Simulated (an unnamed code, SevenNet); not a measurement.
**How well does each level of theory give the enthalpy of formation of CsCl-type CuZn?**

Reference value: -0.124 eV/atom (measured, temperature not stated, no zero-point or thermal correction; as tabulated in Nepal et al. (2020), arXiv:2007.11150).

Question: What do SevenNet-l3i5, LDA, PBE, PBEsol, PBE-D3(BJ), PBE-D4, rVV10, r²SCAN, PBE0 give, and how far is each from the reference?

Answer: 
```csv
level (code),value (eV/atom),difference (eV/atom)
SevenNet-l3i5 (SevenNet),-0.090,+0.034
LDA (unnamed code),-0.106,+0.018
PBE (unnamed code),-0.091,+0.033
PBEsol (unnamed code),-0.103,+0.021
PBE-D3(BJ) (unnamed code),-0.098,+0.026
PBE-D4 (unnamed code),-0.092,+0.032
rVV10 (unnamed code),-0.083,+0.041
r²SCAN (unnamed code),-0.108,+0.016
PBE0 (unnamed code),-0.118,+0.006
```

With a margin of 0.050 eV/atom (twice that across the reference) picked here for doubts on the reference and the settings, and for temperature and zero-point motion, these levels can't be ranked.

The measured value isn't corrected to a static lattice, so vibrations enter the comparison. Each level is taken at its own relaxed cell. The unnamed code's density-functional and Hartree–Fock values are scalar-relativistic unless marked +SOC, with PAW data made under PBE.

Machine-learned potentials (SevenNet-l3i5) are trained on DFT data, which may include these solids.

Differences are worked out from the printed values.

The unnamed code is an electronic-structure program.
